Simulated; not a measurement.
From total energies to the order of phases: HfO2 with two Al and one O vacancy

Cells of 16 cation and 32 anion sites of HfO2, atoms and cell relaxed at PBE from the phase named, static lattice at 0 K. Energies are per cation site over the monoclinic cell of the same make-up. Metal guests replace cations. Two guests sit on neighbouring sites. A vacancy empties an O site next to the guests. Where both kinds of O site were run, the lower is taken. These are ordered model cells; other placings weren't searched. A relaxation keeps the symmetry of its start, so cells that end above P1 had no distortion open that lowers it, and may be saddles; none was kicked.

Plane-wave PAW runs of the program, PBE at 420 eV, r2SCAN at 500 eV on the PBE geometry, without spin–orbit coupling or a Hubbard term. No spin polarisation.

| phase | total energy of the cell, PBE (eV) | volume (Å³) | highest filled to lowest empty level, PBE (eV) | space group at the end |
|---|---|---|---|---|
| monoclinic | -238845.993 | 564.2 | 4.25 | P1 |
| polar orthorhombic | -238844.264 | 539.5 | 3.85 | P1 |
| antipolar orthorhombic | -238844.761 | 531.4 | 4.11 | P1 |
| tetragonal | -238843.896 | 551.4 | 4.48 | Cmm2 |

Q: Give each phase's energy per cation site against the monoclinic cell, and name the lowest of the phases shown.

A: 
- polar orthorhombic: (-238844.264 − (-238845.993)) eV / 16 = +108 meV
- antipolar orthorhombic: (-238844.761 − (-238845.993)) eV / 16 = +77 meV
- tetragonal: (-238843.896 − (-238845.993)) eV / 16 = +131 meV

The monoclinic cell is the lowest of those shown, at 0 K; surfaces, strain and heat, which films add, aren't in these numbers. On the same geometries r2SCAN gives +89 meV (polar orthorhombic), +48 meV (antipolar orthorhombic), +119 meV (tetragonal).
